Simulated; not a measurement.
Take Be$_{2}$C (space group Fm-3m, No. 225; a = 4.311 Å) as the base. Axes: x, y, z lie along the cube axes.

All numbers come from DFT with PBEsol, PAW potentials and a 420 eV plane-wave cutoff, scalar-relativistic without spin-orbit coupling.

One thing is altered: a pure shear with ε_xy = ε_yx = 0.0057; the atoms relax in the strained cell.

Question: Predict the stress tensor and what it implies for the stiffness.

Answer: Stress of the strained cell less that of the base (GPa, compression positive):
```
   0.04   -2.41    0.00
  -2.41    0.04    0.00
   0.00    0.00    0.02
```

Then −Δσ/γ with γ = 2ε = 0.0114 gives relaxed-ion elastic constants: C66 ≈ 211 GPa.

No phonon test of stability was made.
